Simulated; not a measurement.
Start of a relaxation of fcc Ir (0 0 1) on wurtzite ZnO (1 1 0) (film strained to the substrate, faces as cut), prepared with a machine-learned potential:

```yaml
crystal:
  lattice:
    - [5.68024, 0.00000, 0.07082]
    - [0.00000, 5.29379, -0.03067]
    - [0.81422, 1.60044, 25.55557]
  atoms:
    - { symbol: Zn, position: [0.91577, 0.39840, 0.03996] }
    - { symbol: Zn, position: [0.59894, 0.89719, 0.04137] }
    - { symbol: O, position: [0.92892, 0.77314, 0.04403] }
    - { symbol: O, position: [0.58443, 0.27182, 0.04515] }
    - { symbol: Zn, position: [0.39989, 0.39201, 0.10558] }
    - { symbol: Zn, position: [0.08213, 0.89152, 0.10572] }
    - { symbol: O, position: [0.41000, 0.76592, 0.10685] }
    - { symbol: O, position: [0.07167, 0.26614, 0.10646] }
    - { symbol: Zn, position: [0.89051, 0.37568, 0.16934] }
    - { symbol: Zn, position: [0.56273, 0.87579, 0.17005] }
    - { symbol: O, position: [0.89614, 0.75425, 0.17047] }
    - { symbol: O, position: [0.55665, 0.25430, 0.17083] }
    - { symbol: Zn, position: [0.37584, 0.36071, 0.23441] }
    - { symbol: Zn, position: [0.04524, 0.86036, 0.23497] }
    - { symbol: O, position: [0.37965, 0.74023, 0.23472] }
    - { symbol: O, position: [0.04110, 0.24024, 0.23504] }
    - { symbol: Zn, position: [0.85954, 0.34475, 0.29918] }
    - { symbol: Zn, position: [0.52899, 0.84463, 0.29958] }
    - { symbol: O, position: [0.86347, 0.72457, 0.29937] }
    - { symbol: O, position: [0.52489, 0.22439, 0.29959] }
    - { symbol: Zn, position: [0.34057, 0.32836, 0.36377] }
    - { symbol: Zn, position: [0.01251, 0.82817, 0.36498] }
    - { symbol: O, position: [0.34620, 0.70736, 0.36320] }
    - { symbol: O, position: [0.00680, 0.20775, 0.36422] }
    - { symbol: Zn, position: [0.81838, 0.31574, 0.42831] }
    - { symbol: Zn, position: [0.49960, 0.81305, 0.42854] }
    - { symbol: O, position: [0.82815, 0.69047, 0.42787] }
    - { symbol: O, position: [0.49121, 0.18816, 0.42762] }
    - { symbol: Zn, position: [0.29891, 0.28839, 0.49152] }
    - { symbol: Zn, position: [0.97876, 0.79367, 0.49511] }
    - { symbol: O, position: [0.30795, 0.66472, 0.48833] }
    - { symbol: O, position: [0.96573, 0.16967, 0.49117] }
    - { symbol: Ir, position: [0.08935, 0.35479, 0.64826] }
    - { symbol: Ir, position: [0.57051, 0.35381, 0.65688] }
    - { symbol: Ir, position: [0.07871, 0.85687, 0.64866] }
    - { symbol: Ir, position: [0.57512, 0.85163, 0.65761] }
    - { symbol: Ir, position: [0.80783, 0.62846, 0.58138] }
    - { symbol: Ir, position: [0.33993, 0.63112, 0.57472] }
    - { symbol: Ir, position: [0.85590, 0.13834, 0.57545] }
    - { symbol: Ir, position: [0.38868, 0.11924, 0.58040] }
    - { symbol: Ir, position: [0.02298, 0.30836, 0.80803] }
    - { symbol: Ir, position: [0.54769, 0.31200, 0.80245] }
    - { symbol: Ir, position: [0.04428, 0.81022, 0.80682] }
    - { symbol: Ir, position: [0.56921, 0.81034, 0.80282] }
    - { symbol: Ir, position: [0.84059, 0.58057, 0.72712] }
    - { symbol: Ir, position: [0.31404, 0.59056, 0.73105] }
    - { symbol: Ir, position: [0.81718, 0.08361, 0.72739] }
    - { symbol: Ir, position: [0.29142, 0.09006, 0.73134] }
    - { symbol: Ir, position: [0.05328, 0.27230, 0.95183] }
    - { symbol: Ir, position: [0.52190, 0.27570, 0.96003] }
    - { symbol: Ir, position: [0.00765, 0.77809, 0.95777] }
    - { symbol: Ir, position: [0.47510, 0.76872, 0.95497] }
    - { symbol: Ir, position: [0.77542, 0.54264, 0.88564] }
    - { symbol: Ir, position: [0.28772, 0.53997, 0.87703] }
    - { symbol: Ir, position: [0.77264, 0.04049, 0.88564] }
    - { symbol: Ir, position: [0.29511, 0.04056, 0.87732] }
```

The numbers are results of PBE (plane waves to 420 eV, PAW), not measurements. Spin–orbit coupling is left out; the runs are not spin-polarised. Its k-point mesh 5×5×1, Fermi–Dirac width 0.05 eV.

Held fixed: cell quantities a, b, gamma; free forces relaxed under 0.04 eV/Å.

Q: What does it relax into, and how much energy is released?

A: The energy falls by 1.252 eV, and the end has space group P1.

```yaml
crystal:
  lattice:
    - [5.67978, 0.00021, 0.10144]
    - [0.00019, 5.29370, -0.04325]
    - [0.95332, 1.53912, 25.44844]
  atoms:
    - { symbol: Zn, position: [0.91208, 0.40044, 0.04314] }
    - { symbol: Zn, position: [0.58402, 0.90039, 0.04312] }
    - { symbol: O, position: [0.92268, 0.77937, 0.04245] }
    - { symbol: O, position: [0.57372, 0.27917, 0.04238] }
    - { symbol: Zn, position: [0.39121, 0.39458, 0.10503] }
    - { symbol: Zn, position: [0.07422, 0.89467, 0.10510] }
    - { symbol: O, position: [0.40329, 0.77004, 0.10702] }
    - { symbol: O, position: [0.06101, 0.27013, 0.10706] }
    - { symbol: Zn, position: [0.87879, 0.37988, 0.17120] }
    - { symbol: Zn, position: [0.55363, 0.87981, 0.17117] }
    - { symbol: O, position: [0.88664, 0.75863, 0.16966] }
    - { symbol: O, position: [0.54651, 0.25858, 0.16965] }
    - { symbol: Zn, position: [0.36560, 0.36325, 0.23445] }
    - { symbol: Zn, position: [0.03528, 0.86325, 0.23449] }
    - { symbol: O, position: [0.36857, 0.74221, 0.23515] }
    - { symbol: O, position: [0.03191, 0.24221, 0.23519] }
    - { symbol: Zn, position: [0.84926, 0.34689, 0.29973] }
    - { symbol: Zn, position: [0.51895, 0.84688, 0.29972] }
    - { symbol: O, position: [0.85257, 0.72619, 0.29903] }
    - { symbol: O, position: [0.51593, 0.22619, 0.29904] }
    - { symbol: Zn, position: [0.33081, 0.33174, 0.36299] }
    - { symbol: Zn, position: [0.00563, 0.83170, 0.36303] }
    - { symbol: O, position: [0.33792, 0.70973, 0.36453] }
    - { symbol: O, position: [0.99777, 0.20971, 0.36457] }
    - { symbol: Zn, position: [0.81011, 0.31334, 0.42912] }
    - { symbol: Zn, position: [0.49313, 0.81336, 0.42914] }
    - { symbol: O, position: [0.82323, 0.68979, 0.42716] }
    - { symbol: O, position: [0.48095, 0.18980, 0.42716] }
    - { symbol: Zn, position: [0.30019, 0.28816, 0.49105] }
    - { symbol: Zn, position: [0.97222, 0.78826, 0.49106] }
    - { symbol: O, position: [0.31038, 0.66667, 0.49181] }
    - { symbol: O, position: [0.96139, 0.16661, 0.49181] }
    - { symbol: Ir, position: [0.09718, 0.35049, 0.65251] }
    - { symbol: Ir, position: [0.59245, 0.35036, 0.65209] }
    - { symbol: Ir, position: [0.09391, 0.85056, 0.65229] }
    - { symbol: Ir, position: [0.59889, 0.85026, 0.65224] }
    - { symbol: Ir, position: [0.86021, 0.61583, 0.58308] }
    - { symbol: Ir, position: [0.36313, 0.62061, 0.57593] }
    - { symbol: Ir, position: [0.86487, 0.12086, 0.57582] }
    - { symbol: Ir, position: [0.36532, 0.11597, 0.58312] }
    - { symbol: Ir, position: [0.05849, 0.31101, 0.80495] }
    - { symbol: Ir, position: [0.55911, 0.31150, 0.80548] }
    - { symbol: Ir, position: [0.05528, 0.81142, 0.80557] }
    - { symbol: Ir, position: [0.55654, 0.81085, 0.80486] }
    - { symbol: Ir, position: [0.82557, 0.57999, 0.72928] }
    - { symbol: Ir, position: [0.32463, 0.58078, 0.72875] }
    - { symbol: Ir, position: [0.82808, 0.08081, 0.72864] }
    - { symbol: Ir, position: [0.32719, 0.07993, 0.72936] }
    - { symbol: Ir, position: [0.02410, 0.27328, 0.95116] }
    - { symbol: Ir, position: [0.52008, 0.27463, 0.95829] }
    - { symbol: Ir, position: [0.01750, 0.77443, 0.95842] }
    - { symbol: Ir, position: [0.51860, 0.77354, 0.95109] }
    - { symbol: Ir, position: [0.78963, 0.54263, 0.88174] }
    - { symbol: Ir, position: [0.28439, 0.54301, 0.88218] }
    - { symbol: Ir, position: [0.78688, 0.04266, 0.88192] }
    - { symbol: Ir, position: [0.29188, 0.04300, 0.88193] }
```
